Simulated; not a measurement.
**Worked sum: formation energy of Li3ClO (anti-perovskite, Pm-3m) from the elements**

Consider the formation energy of Li3ClO (anti-perovskite, Pm-3m) from the elements. Reaction: 3 Li (bcc) + 1/2 Cl2 (gas) + 1/2 O2 (gas) → Li3ClO (anti-perovskite). The sign is products less reactants. The value is per atom of the solid.

Li3ClO (anti-perovskite, Pm-3m), 5 atoms in the cell; this is a cell from a database of computed structures that this text hasn't matched to a measured one. Conventional cell: a = 3.887 Å, b = 3.887 Å, c = 3.887 Å, α = 90.00°, β = 90.00°, γ = 90.00°.

Method: PAW, neutral cells at 0 K with nuclei at rest, on structures from PBE. The program runs with its default PAW set. A dispersion term (D3(BJ), or D4 for r2SCAN) was computed beside these levels and is taken off wherever the name lacks it.

Total energies of the cells in eV, at zero smearing width. They compare only within one column; the weights balance every element.

| cell | atoms | weight | PBE |
|---|---|---|---|
| Li (bcc) | 1 | −6 | -204.68678 |
| Li3ClO (anti-perovskite) | 5 | +2 | -2267.62547 |
| Cl2 (gas) | 2 | −1 | -2158.88836 |
| O2 (gas) | 2 | −1 | -1129.93688 |

PBE: − 6 × (-204.68678) + 2 × (-2267.62547) − (-2158.88836) − (-1129.93688) = -18.305 eV; dividing by 10 atoms gives -1.83 eV/atom.

What follows from the PBE value: A formula unit of Li3ClO has 5 atoms, so it forms with -1.8305 × 5 = -9.152 eV, or -883.0 kJ/mol at 96.485 kJ/mol per eV.
